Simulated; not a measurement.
# CdGa2Se4: pressure series

Start from CdGa2Se4 (space group I-4, No. 82; a = 5.868 Å, c = 10.979 Å).

Cell and atoms are relaxed at each pressure.

All numbers come from PBE/PAW, no spin-orbit coupling.

```
pressure (GPa)  volume per atom (Å³/atom)
--------------  -------------------------
0                                  27.004
0.9                                     ?
2.1                                25.473
4.5                                24.184
9                                  22.483
15                                 20.943
```

**Question.** Fit the third-order Birch–Murnaghan form P(V) = (3B₀/2)[(V₀/V)^(7/3) − (V₀/V)^(5/3)]·[1 + (3/4)(B₀′ − 4)((V₀/V)^(2/3) − 1)] (squares taken in P) to the rows shown and predict the withheld row.

**Answer.** Least squares on the printed values gives V₀ = 27.010 Å³/atom, B₀ = 30.7 GPa, B₀′ = 5.1; this predicts 26.281 Å³/atom, and the run gives 26.285 Å³/atom, 0.004 higher.

Load acts through the strain it causes; cell and atoms are relaxed under it. Whether these cells are dynamically stable was not tested. No other phases were tried under pressure.
